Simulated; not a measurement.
Consider the following.

```yaml
crystal:
  lattice:
    - [3.99510, 0.00000, 0.00000]
    - [0.00000, 4.17507, 0.00000]
    - [0.00000, 0.00000, 11.24883]
  atoms:
    - { symbol: K, position: [0.00000, 0.00000, 0.04311] }
    - { symbol: K, position: [0.00000, 0.00000, 0.39361] }
    - { symbol: Nb, position: [0.50000, 0.50000, 0.85955] }
    - { symbol: Nb, position: [0.50000, 0.50000, 0.22423] }
    - { symbol: Se, position: [0.50000, 0.00000, 0.73612] }
    - { symbol: O, position: [0.50000, 0.00000, 0.21054] }
    - { symbol: O, position: [0.50000, 0.50000, 0.02229] }
    - { symbol: Se, position: [0.50000, 0.50000, 0.44078] }
    - { symbol: O, position: [0.00000, 0.50000, 0.86074] }
    - { symbol: O, position: [0.00000, 0.50000, 0.20904] }
```

No spin polarisation.

Computed with r2SCAN, PAW, 500 eV (no spin-orbit coupling). k-mesh 8×8×3 (Γ-centred); smearing 0.05 eV (Fermi–Dirac).

**Question.** Predict the band gap and gap character.

**Answer.** The band gap is 0.95 eV and the gap character (in this cell's own zone, which can be folded) comes out as direct at Z.

Each cell is one ordered arrangement of few atoms, which overstates ordering effects compared with a random alloy. Stability against distortions was not tested. The cell was made from KNbO3 by this change: x(Se) = 0.333, 10 atoms, Pmm2. Many cubic perovskites are stable only at high temperature; tilts and polar distortions were not tested. Under x(Se) = 0.333, 10 atoms, Pmm2 the cell changed shape so far that it is another structure.
